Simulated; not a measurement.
A structure of (CdS)14/(CdSe)4 zinc blende (001) superlattice on CdS (CdS and CdSe held in this type, which need not be the stable form) off equilibrium:

```yaml
crystal:
  lattice:
    - [4.19022, 0.00000, 0.00000]
    - [0.00000, 4.19022, 0.00000]
    - [0.00000, 0.00000, 54.24326]
  atoms:
    - { symbol: Cd, position: [0.00000, 0.00000, 0.00000] }
    - { symbol: S, position: [0.50000, 0.00000, 0.02731] }
    - { symbol: Cd, position: [0.50000, 0.50000, 0.05462] }
    - { symbol: S, position: [0.00000, 0.50000, 0.08193] }
    - { symbol: Cd, position: [0.00000, 0.00000, 0.10924] }
    - { symbol: S, position: [0.50000, 0.00000, 0.13654] }
    - { symbol: Cd, position: [0.50000, 0.50000, 0.16385] }
    - { symbol: S, position: [0.00000, 0.50000, 0.19116] }
    - { symbol: Cd, position: [0.00000, 0.00000, 0.21847] }
    - { symbol: S, position: [0.50000, 0.00000, 0.24578] }
    - { symbol: Cd, position: [0.50000, 0.50000, 0.27309] }
    - { symbol: S, position: [0.00000, 0.50000, 0.30040] }
    - { symbol: Cd, position: [0.00000, 0.00000, 0.32771] }
    - { symbol: S, position: [0.50000, 0.00000, 0.35501] }
    - { symbol: Cd, position: [0.50000, 0.50000, 0.38232] }
    - { symbol: S, position: [0.00000, 0.50000, 0.40963] }
    - { symbol: Cd, position: [0.00000, 0.00000, 0.43694] }
    - { symbol: S, position: [0.50000, 0.00000, 0.46425] }
    - { symbol: Cd, position: [0.50000, 0.50000, 0.49156] }
    - { symbol: S, position: [0.00000, 0.50000, 0.51887] }
    - { symbol: Cd, position: [0.00000, 0.00000, 0.54618] }
    - { symbol: S, position: [0.50000, 0.00000, 0.57349] }
    - { symbol: Cd, position: [0.50000, 0.50000, 0.60079] }
    - { symbol: S, position: [0.00000, 0.50000, 0.62810] }
    - { symbol: Cd, position: [0.00000, 0.00000, 0.65541] }
    - { symbol: S, position: [0.50000, 0.00000, 0.68272] }
    - { symbol: Cd, position: [0.50000, 0.50000, 0.71003] }
    - { symbol: S, position: [0.00000, 0.50000, 0.73734] }
    - { symbol: Cd, position: [0.00000, 0.00000, 0.76465] }
    - { symbol: Se, position: [0.50000, 0.00000, 0.79407] }
    - { symbol: Cd, position: [0.50000, 0.50000, 0.82349] }
    - { symbol: Se, position: [0.00000, 0.50000, 0.85290] }
    - { symbol: Cd, position: [0.00000, 0.00000, 0.88232] }
    - { symbol: Se, position: [0.50000, 0.00000, 0.91174] }
    - { symbol: Cd, position: [0.50000, 0.50000, 0.94116] }
    - { symbol: Se, position: [0.00000, 0.50000, 0.97058] }
```

The numbers are results of PBE (plane waves to 420 eV, PAW), not measurements. Spin–orbit coupling is left out. Its k-point mesh 6×6×1, Fermi–Dirac width 0.01 eV.

**Question.** What forces act on the atoms (eV/Å, in the order given), and what is the pressure?

**Answer.** 
```tsv
atom	Fx	Fy	Fz
Cd1	0.000	0.000	0.155
S2	0.000	0.000	0.025
Cd3	0.000	0.000	0.011
S4	0.000	0.000	0.000
Cd5	0.000	0.000	0.000
S6	0.000	0.000	0.000
Cd7	0.000	0.000	0.000
S8	0.000	0.000	0.000
Cd9	0.000	0.000	0.000
S10	0.000	0.000	0.000
Cd11	0.000	0.000	0.000
S12	0.000	0.000	0.000
Cd13	0.000	0.000	0.000
S14	0.000	0.000	0.000
Cd15	0.000	0.000	0.000
S16	0.000	0.000	0.000
Cd17	0.000	0.000	0.000
S18	0.000	0.000	0.000
Cd19	0.000	0.000	0.000
S20	0.000	0.000	0.000
Cd21	0.000	0.000	0.000
S22	0.000	0.000	0.000
Cd23	0.000	0.000	0.000
S24	0.000	0.000	0.000
Cd25	0.000	0.000	0.000
S26	0.000	0.000	0.000
Cd27	0.000	0.000	-0.011
S28	0.000	0.000	-0.025
Cd29	0.000	0.000	-0.155
Se30	0.000	0.000	-0.017
Cd31	0.000	0.000	-0.011
Se32	0.000	0.000	0.000
Cd33	0.000	0.000	0.000
Se34	0.000	0.000	0.000
Cd35	0.000	0.000	0.011
Se36	0.000	0.000	0.017
```

Pressure: 0.71 GPa.
